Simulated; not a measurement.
A structure of PtS2 on GaS (PtS2 octahedral (1T); with S of the lower layer towards S of the upper; layers strained to one cell) off equilibrium:

```xyz
7
Lattice="3.5913 0.0000 0.0000 -1.7957 3.1102 0.0000 0.0000 0.0000 28.2000" Properties=species:S:1:pos:R:3 pbc="T T T"
S      1.7957     1.0367     9.0000
Ga     0.0000     2.0735    10.0900
Ga     0.0000     2.0735    12.5500
S      1.7957     1.0367    13.6400
S      1.7957     1.0367    16.7400
Pt     0.0000     2.0735    17.9700
S      0.0000     0.0000    19.2000
```

Computed with PBE (plane waves to 420 eV, PAW). No spin–orbit coupling. Its k-point mesh 9×9×1, Fermi–Dirac width 0.01 eV. A dipole correction is on.

### Question
What forces act on the atoms (eV/Å, in the order given)?

### Answer
```
atom     Fx     Fy      Fz
----  -----  -----  ------
S1    0.000  0.000  -0.100
Ga2   0.000  0.000   0.010
Ga3   0.000  0.000  -0.166
S4    0.000  0.000  -0.326
S5    0.000  0.000   0.610
Pt6   0.000  0.000   0.083
S7    0.000  0.000  -0.112
```
